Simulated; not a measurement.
Input and output of a self-consistent single point for a (001) slab of Y (cut from a parent of space group no. 194; 4 atoms in the cell) (unnamed code).

Method of the run: LDA (PW92), PAW files made with PBE (plane waves; the unnamed code).

```
CELL_PARAMETERS angstrom
      3.63752     0.00000     0.00000
     -1.81876     3.15018     0.00000
      0.00000     0.00000    24.73850
ATOMIC_POSITIONS crystal
  Y  0.00000 0.00000 0.67662
  Y  0.00000 0.00000 0.44113
  Y  0.33333 0.66667 0.32338
  Y  0.66667 0.33333 0.55887
```

Reference input (self-consistent single point, DFT, PBE, plane waves, PAW files): basis.ecutwfc = 420 eV; kpoints.mp_grid.grid = 10 10 1; hamiltonian.xc = pbe; hamiltonian.pseudopotentials = {kind: paw} (the program's default PAW files); scf.occupations.method = gaussian; scf.occupations.width = 0.2 eV. This run's input differs from it in these lines:

Unnamed-code input:
```diff
@@ -17,3 +17,3 @@
 hamiltonian:
-  xc: pbe
+  xc: lda
   pseudopotentials:
```

Output, abridged:

```
SCF iter   1: F=—  HF=-14982.545388 eV  |F-HF|=—  |Δ(HF+E_count)|=         —  Δρ=1.88e-2  dr2=2.76e1  ethr=3.10e-3  ⟨swp⟩=7.7  Hψ=1789  notcnv=0
all-band conjugate gradients solve this SCF's bands
preconditioner: auto → LDOS
SCF iter   2: F=—  HF=-14982.031716 eV  |F-HF|=—  |Δ(HF+E_count)|=   5.14e-1  Δρ=2.12e-2  dr2=4.31e1  ethr=3.10e-3  ⟨swp⟩=4.6  Hψ=1041  notcnv=0  defer=2
   [... lines left out ...]
SCF iter   9: F=—  HF=-14980.530944 eV  |F-HF|=—  |Δ(HF+E_count)|=   6.61e-5  Δρ=1.98e-5  dr2=2.60e-5  ethr=9.71e-8  ⟨swp⟩=3.3  Hψ=654  notcnv=0
SCF iter  10: F=—  HF=-14980.530943 eV  |F-HF|=—  |Δ(HF+E_count)|=   5.55e-7  Δρ=8.85e-6  dr2=8.40e-6  ethr=5.91e-8  ⟨swp⟩=1.0  Hψ=378  notcnv=0
SCF iter  11: F=—  HF=-14980.530943 eV  |F-HF|=—  |Δ(HF+E_count)|=   2.22e-7  Δρ=2.24e-6  dr2=5.15e-7  ethr=1.91e-8  ⟨swp⟩=1.0  Hψ=378  notcnv=0
SCF iter  12: F=-14980.530943 eV  HF=-14980.530943 eV  |F-HF|=1.05e-9  |Δ(HF+E_count)|=   4.77e-9  Δρ=5.97e-7  dr2=2.30e-9  ethr=2.27e-10  ⟨swp⟩=8.8  Hψ=1645  notcnv=0
SCF 1 converged in 12 iterations: F = -14980.530943 eV  dr2 = 2.30e-9
Free energy (F): -14980.530943 eV
Internal energy: -14980.347935 eV  (E = F + TS)
E sigma→0 (E₀):  -14980.439439 eV
Entropy (-TS):   -0.183008 eV (-45.752 meV/atom)
Fermi energy:    2.524913 eV
--- Forces (eV/Å), atoms counted from 1 ---
  atom   1  Y     -0.00000000    -0.00000000    -0.52669305
  atom   2  Y     -0.00000000    -0.00000000    -0.23343160
  atom   3  Y      0.00000000     0.00000000     0.49499080
  atom   4  Y      0.00000000    -0.00000000     0.26514868
--- Stress (GPa, compression-positive) ---
       -2.585497      -0.000000       0.000000
       -0.000000      -2.585497       0.000000
        0.000000       0.000000      -2.112151
  P = ⅓ Tr σ = -2.4277 GPa (-24.277 kbar)
  The stress holds the Pulay correction. Without it, at fixed plane waves, as pw.x and ABINIT print it: P = -2.4293 GPa
```

The run converged in 12 iterations. Against the reference run the largest force goes from 0.257 to 0.527 eV/Å.

The starting cell was generated: these elements placed on a structure prototype, without a prior relaxation; it need not be a known phase or ordering of this composition. The slab is cut from that crystal, and its faces are unrelaxed. Its lattice was rescaled in the plane by a random factor within 2.5 % of one. The two faces of this cut differ, and no dipole correction was used.
